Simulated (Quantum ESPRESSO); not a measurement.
# Several settings converged on Au (Cmcm, 2 atoms in the cell)

```yaml
crystal:
  lattice:
    - [1.40708, 2.54827, 0.00000]
    - [-1.40708, 2.54827, 0.00000]
    - [0.00000, 0.00000, 4.87849]
  atoms:
    - { symbol: Au, position: [0.33467, 0.33467, 0.75000] }
    - { symbol: Au, position: [0.66533, 0.66533, 0.25000] }
```

Base method: LDA (PZ), GBRV 1.5 ultrasoft (LDA) pseudopotentials (plane waves; Quantum ESPRESSO 7.5).

Base settings: ecutwfc = 40 Ry; ecutrho = 320 Ry; occupations = smearing; smearing = gaussian; degauss = 0.0073499 Ry; potentials = {Au: au_lda_v1.uspp.F.UPF}; K_POINTS = automatic 8 8 4 0 0 0; conv_thr = 1e-11 Ry.

Core times come from one kind of shared machine, to one figure; runs under 30 s give none.

**Zone-centre phonons against the mesh**

In this ladder: ph.x.tr2_ph = 1e-14; ph.x.fildyn = dyn.G; dynmat.x.fildyn = dyn.G; dynmat.x.asr = simple.

Frequencies are those of the unrelaxed cell, without the LO-TO term of polar crystals.

Only quantities that move along the ladder and can be compared are tabulated.

| K_POINTS | highest zone-centre frequency (cm⁻¹) | core time / last (rough) |
|---|---|---|
| automatic 4 4 2 0 0 0 | 124.0 | 0.1 |
| automatic 4 4 3 0 0 0 | 131.2 | 0.2 |
| automatic 5 5 3 0 0 0 | 124.3 | 0.2 |
| automatic 13 13 7 0 0 0 | 124.8 | 1 |

Coarsest K_POINTS that holds the highest zone-centre frequency within 5 cm⁻¹ of the last step, with all finer ones: automatic 5 5 3 0 0 0, at about 0.2 of the last step's time; the step before is off by 6.4 cm⁻¹.

**The force threshold of a relaxation**

On Au (C2/m, 2 atoms in the cell): one atom moved by 0.15 angstrom.

In this ladder: calculation = relax; tprnfor = default; tstress = default.

The mesh stays at the base's, so the ladder's end is converged at best in this setting alone.

Only quantities that move along the ladder and can be compared are tabulated.

```csv
forc_conv_thr,free energy less the last step's (meV/atom),largest force left (eV/Å),relaxation steps,core time / last (rough)
0.0078 Ry/bohr,0.09,0.0131,4,0.4
0.0019 Ry/bohr,0.09,0.0131,4,0.8
0.00078 Ry/bohr,0.09,0.0131,4,0.8
3.9e-05 Ry/bohr,0.00,0.0008,13,1
```

The three loosest thresholds stop after the same 4 steps with the same energy and force, so the difference between their times is noise of the shared machine, not a saving.

Coarsest forc_conv_thr that holds the free energy within 0.05 meV/atom: not settled: the last two steps still differ by 0.09 meV/atom, over half the tolerance, so the ladder does not show it.

Coarsest forc_conv_thr that holds the largest force left within 0.01 eV/Å: not settled: the last two steps still differ by 0.012 eV/Å, over half the tolerance, so the ladder does not show it.

On the base run: the starting cell comes from a database of computed structures (which also holds hypothetical and non-ambient phases and stackings), without a prior relaxation at this level. Its lattice was rescaled by up to half a per cent. In the base run, with a pressure of about -8 GPa the cell is away from its equilibrium volume at this level.
